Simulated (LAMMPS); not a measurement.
Mo (bcc) at 1300 K and zero pressure, started from the crystal, with several potentials, in cells of their own sizes.

Interatomic potentials used:
- MEAM MoCoNiVFeAlCr_2nn.meam: classical MD, pair style meam, file MoCoNiVFeAlCr_2nn.meam (LAMMPS); Wang, J., Kwon, H., Kim, H.S. et al. A neural network model for high entropy alloy design. npj Comput Mater 9, 60 (2023).
- MEAM library.meam-Mo: classical MD, pair style meam, file library.meam (library.meam-Mo) (LAMMPS); Baskes, Phys Rev B, 46, 2727-2742 (1992)
- SNAP Mo_Zuo_JPCA2020.snap: MD with a machine-learned potential, pair style snap, file Mo_Zuo_JPCA2020.snap (LAMMPS); Y. Zuo, C. Chen, X, Li, Z. Deng, Y. Chen, J. Behler, G. Csányi, A. V. Shapeev, A. P. Thompson, M. A. Wood, S. P. Ong, "Performance and Cost Assessment of Machine Learning Interatomic Potentials" J. Phys. Chem. A 124, 4, 731-745 (2020)

```tsv
potential	state	volume	first peak of g(r)	coordination number	mean phonon frequency	rough cost (ms per atom and simulated ps)
MEAM MoCoNiVFeAlCr_2nn.meam	crystal; no diffusion seen in 30 ps	15.9842 ± 0.0006 Å³/atom	2.73 Å, height 4.8	14.0 (counted to 3.82 Å)	6.5 THz	3 to 10
MEAM library.meam-Mo	crystal; no diffusion seen in 30 ps	16.1909 ± 0.0007 Å³/atom	2.73 Å, height 3.6	14.0 (counted to 3.82 Å)	5.5 THz	3 to 10
SNAP Mo_Zuo_JPCA2020.snap	crystal; no diffusion seen in 9.0 ps	16.194 ± 0.002 Å³/atom	2.75 Å, height 3.9	14.0 (counted to 3.82 Å)	-	30 to 100
```

Costs are rough: whole-run CPU time with set-up and analysis, from shared machines, in bands a factor of about three wide.

Caution: the potential MEAM library.meam-Mo is a first-neighbour MEAM set with a 4 Å cutoff, used here without a parameter file and away from the static properties it was fitted to.

States go by the mean squared displacement: a species diffuses where it passes 1.5 Å², still rises and gives D over 1e-6 cm²/s; a crystal has left its structure where atoms lie 0.35 Å off their sites on average or a cubic box changes its shape by 3 %, or the axial ratios of another lie 8 % off the starting cell's, which the potential's own relaxation can also do.

The ± values are statistical; the model's systematic error is not in them.
